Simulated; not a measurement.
The reference is ZnS in the zinc blende structure (space group F-43m, No. 216; a = 5.443 Å). Axes: x, y, z lie along the cube axes.

Computed with PBE, scalar-relativistic without spin-orbit coupling.

A first run, uniaxial strain ε_yy = +0.56 %, gives secant values C11 ≈ 96 GPa and C12 ≈ 55 GPa from its stress. A second run applies biaxial strain −1.25 %, plane normal [001], relaxed out of plane.

### Question
What does linear elasticity predict for −ε⊥/ε∥ in the second run, and what does the run give?

### Answer
Linear elasticity: 2 C12/C11 = 1.15. The run gives 1.14; any difference comes from nonlinear terms at these strains and numerical noise.

Whether these cells are dynamically stable was not tested.
